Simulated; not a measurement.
Consider the following.

End structure of monolayer 1H WTe2 (a metastable form) under +2 % biaxial strain:

```yaml
crystal:
  lattice:
    - [3.62973, 0.00000, 0.00000]
    - [-1.81486, 3.14344, 0.00000]
    - [0.00000, 0.00000, 23.00000]
  atoms:
    - { symbol: W, position: [0.33333, 0.66667, 0.50000] }
    - { symbol: Te, position: [0.66667, 0.33333, 0.57766] }
    - { symbol: Te, position: [0.66667, 0.33333, 0.42234] }
```

Slab: 3 atoms; k 6x6x1, smearing 0.025 eV, dipole-corrected; single point; on the structure that PBE left under its start's symmetry; no spin, no spin-orbit, no U.

Q: Estimate the gap of the slab on its k-mesh that HSE06, at the PBE geometry run with an electronic-structure code returns for this input.

A: 1.24 eV

Q: Estimate the highest filled level below the top vacuum level that HSE06, at the PBE geometry returns for this input.

A: 5.06 eV
